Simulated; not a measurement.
The reference is BN (space group P6_3/mmc, No. 194; a = 2.500 Å, c = 6.412 Å; layered, stacked along the Cartesian z axis).

Computed with an electronic-structure code, PBEsol-D3(BJ), PAW, cutoff 420 eV, scalar-relativistic without spin-orbit coupling.

Before the change:

```
Quantity                         Result
-----------------------------  --------
Band gap                        4.08 eV
Pressure                       0.00 GPa
Width of the top valence band   3.30 eV
Smallest direct gap             4.49 eV
```

The change: every lattice vector is shortened by 3.00 %, atoms relaxed at fixed cell.

How does this affect the band gap?

The band gap rises by 0.074 eV (4.08 eV → 4.16 eV).

Predict the new pressure.

The pressure (mean of the normal stresses, compression positive) goes from zero to 27.53 GPa.

Estimate the effect on the width of the top valence band.

The width of the top valence band rises by 0.17 eV, from 3.30 eV to 3.47 eV.

Estimate the effect on the smallest direct gap.

The smallest direct gap goes up by 0.11 eV, from 4.49 eV to 4.60 eV.

Predict the new energy relative to the base.

The energy grows by 61 meV/atom.

The cells carry an imposed strain or load. Whether these cells are dynamically stable was not tested.
